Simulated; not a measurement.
Short convergence ladders for Zr (P6_3/mmc, 2 atoms in the cell)

```
Zr
1.0
    1.62308    -2.81125     0.00000
    1.62308     2.81125     0.00000
    0.00000     0.00000     5.17575
Zr
2
Cartesian
  1.62308   0.93708   1.29394
  1.62308  -0.93708   3.88181
```

Base method: PBE (plane waves, PAW).

Base settings: basis.ecutwfc = 30.9 Ry; kpoints.mp_grid.grid = 12 12 7; hamiltonian.xc = pbe; hamiltonian.pseudopotentials = {kind: paw} (the program's default PAW files); scf.occupations.method = gaussian; scf.occupations.width = 0.0073 Ry.

The count of work is k-points × plane waves × bands × iterations; it is no time. Core times come from one kind of shared machine, to one figure; runs under 30 s give none.

**Zone-centre phonons against the cutoff**

In this ladder: phonons.method = dfpt.

The mesh stays at the base's, so the ladder's end is converged at best in this setting alone.

Frequencies are those of the unrelaxed cell, without the LO-TO term of polar crystals.

Only quantities that move along the ladder and can be compared are tabulated.

```tsv
basis.ecutwfc	highest zone-centre frequency (cm⁻¹)
15.4 Ry	139.9
18.4 Ry	138.8
21.7 Ry	138.7
26.1 Ry	138.3
37.1 Ry	138.1
46.3 Ry	138.1
```

Coarsest basis.ecutwfc that holds the highest zone-centre frequency within 1 cm⁻¹ of the last step, with all finer ones: 18.4 Ry; the step before is off by 1.8 cm⁻¹.

**The q mesh of the phonons**

In this ladder: kpoints.mp_grid.grid = 12 12 12; phonons.method = dfpt.

Only quantities that move along the ladder and can be compared are tabulated.

Thermal sums run over frequencies interpolated from this q mesh.

| phonons.qmesh | zero-point energy (meV/atom) | vibrational free energy at 300 K (meV/atom) | core time / last (rough) |
|---|---|---|---|
| 1 1 1 | 12.68 | -92.13 | 0.07 |
| 2 2 2 | 23.07 | -43.57 | 0.3 |
| 3 3 3 | 22.80 | -44.76 | 0.6 |
| 4 4 4 | 22.88 | -44.37 | 1 |

Coarsest phonons.qmesh that holds the vibrational free energy at 300 K within 1 meV/atom of the last step, with all finer ones: 2 2 2, at about 0.3 of the last step's time; the step before is off by 48 meV/atom.

Coarsest phonons.qmesh that holds the zero-point energy within 1 meV/atom of the last step, with all finer ones: 2 2 2, at about 0.3 of the last step's time; the step before is off by 10 meV/atom.

**The size of a vacancy's supercell**

On Zr (P6_3/mmc, 2 atoms in the cell), and larger cells.

Steps: 1 x 1 x 1 supercell, one Zr atom taken out, nothing relaxed; 2 x 1 x 1 supercell, one Zr atom taken out, nothing relaxed; and so on, with the mesh thinned in proportion.

Only quantities that move along the ladder and can be compared are tabulated.

| atoms | unrelaxed vacancy energy (eV) | count of work / last |
|---|---|---|
| 2 | 1.915 | 0.022 |
| 4 | 2.430 | 0.10 |
| 8 | 2.576 | 0.11 |
| 16 | 2.312 | 0.35 |
| 24 | 2.239 | 1.6 |
| 36 | 2.180 | 1.0 |

Smallest size that holds the unrelaxed vacancy energy within 0.1 eV: not settled: the last two steps still differ by 0.058 eV, over half the tolerance, so the ladder does not show it.

On the base run: the starting cell has typed, rounded lattice constants, without a prior relaxation at this level. Its lattice was rescaled by up to half a per cent.

Left out of this page: 1 run of the series stopped by limits of time or memory.

Keys are those of the program.
